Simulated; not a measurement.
Starting geometry of a relaxation of a model of amorphous Ga$_{24}$O$_{37}$Be, as a machine-learned potential (CHGNet) left it. It is a model cell: composition and starting density were chosen by hand, and all elements were melted together.

```xyz
62
Lattice="9.1407 0.0000 0.0000 0.0000 9.1407 0.0000 0.0000 0.0000 9.1407" Properties=species:S:1:pos:R:3 pbc="T T T"
Ga     6.2359     8.2038     0.8849
Ga     5.5308     1.3715     4.2117
Ga     3.6675     5.7993     1.6732
Ga     4.7975     4.6995     4.6567
Ga     2.9348     2.9674     5.6904
Ga     8.4057     5.8868     6.7641
Ga     1.2366     6.0851     8.8195
Ga     2.4023     1.6898     8.9177
Ga     5.7696     6.6721     6.5190
Ga     3.7354     7.9923     8.4643
Ga     6.1231     0.6163     7.5978
Ga     1.5760     1.8111     2.8119
Ga     0.2275     8.8830     8.3371
Ga     7.1187     6.6605     3.7109
Ga     1.1388     0.1641     5.1373
Ga     8.7979     4.3073     3.8673
Ga     0.8127     7.5067     2.4781
Ga     0.0342     3.3857     0.6282
Ga     7.9487     1.9218     6.0185
Ga     3.6975     7.8001     3.9637
Ga     5.9589     3.7507     2.0631
Ga     6.5812     4.1080     8.3671
Ga     1.9139     6.1419     5.9273
Ga     3.7159     4.5752     8.1434
O      6.8640     8.0065     2.5276
O      0.5540     7.1353     7.2658
O      2.6385     7.0169     2.6460
O      0.7448     0.0937     3.2522
O      0.5996     7.5555     0.6576
O      7.4210     8.8230     8.6357
O      2.2946     9.1129     8.2405
O      2.0285     1.7644     4.6619
O      0.5494     1.6554     0.1148
O      4.6823     2.8021     5.0491
O      0.1077     0.6525     6.5714
O      4.9992     8.2544     7.1184
O      4.3144     0.2211     3.3210
O      4.9949     6.6619     4.6214
O      5.7474     1.9605     2.4363
O      6.9147     2.4290     7.5250
O      5.0078     4.0120     0.2005
O      0.1982     4.6038     8.3474
O      5.0603     4.8898     6.6779
O      4.7082     6.9693     0.6043
O      6.5193     0.7157     5.6314
O      8.9270     6.1562     3.1776
O      7.4245     3.8274     0.9169
O      0.7129     3.4276     2.4130
O      4.9591     0.4202     0.3166
O      2.9210     6.2892     7.6149
O      2.8640     4.7432     5.0933
O      2.4781     4.9525     0.5666
O      0.3653     4.9985     5.5647
O      8.3441     2.6083     4.4410
O      2.3140     7.8599     5.2454
O      6.7970     4.7477     3.6585
O      2.8827     2.9324     7.5698
O      2.9856     1.7275     1.5601
O      4.4214     4.5732     2.7773
O      6.9802     5.9001     7.9329
O      7.3704     6.9451     5.5506
Be     4.4817     1.1043     1.8237
```

Computed with PBE, scalar-relativistic without spin-orbit coupling (plane waves to 420 eV, PAW). Sampling: the zone centre alone; Fermi-Dirac width 0.02 eV; no spin polarisation. The cell may change its shape at fixed volume.

Cut-offs for bonds: Ga-Ga 2.68 Å, Ga-O 2.28 Å, Ga-Be 2.40 Å, O-O 1.58 Å, O-Be 1.94 Å, Be-Be 2.11 Å. Two cations that share two anions don't count as bonded, nor two that share one unless they lie closer than Ga-Ga 2.61 Å, Ga-Be 2.33 Å, Be-Be 2.05 Å.

Q: What does the relaxation do?

A: The energy falls by 12 meV/atom in 21 steps, and the largest force component goes from 0.30 to 0.010 eV/Å. Self-consistency was reached. Stress components of up to 3.4 GPa stay. Mean coordination at one set of cut-offs (metal atoms count anions alone where O, N, F or Cl are present): Ga 4.54 to 4.46, O 3.05 to 3.00, Be 4.00 to 4.00.

Q: Which 12 atoms move most, and how (Å, apart from the cell's own change and a common shift)?

A: 
| atom | dx | dy | dz |
|---|---|---|---|
| O56 | 0.31 | -0.04 | -0.13 |
| O59 | 0.24 | 0.11 | 0.10 |
| O54 | 0.22 | -0.14 | -0.01 |
| Ga4 | -0.20 | 0.06 | 0.14 |
| Ga14 | 0.21 | -0.03 | -0.08 |
| O46 | 0.16 | 0.10 | 0.07 |
| Ga10 | -0.04 | -0.06 | -0.18 |
| Ga22 | -0.18 | -0.01 | -0.06 |
| O49 | 0.09 | 0.15 | -0.05 |
| O47 | -0.06 | -0.14 | -0.09 |
| Ga21 | 0.15 | 0.03 | 0.08 |
| Ga17 | 0.16 | 0.04 | 0.02 |
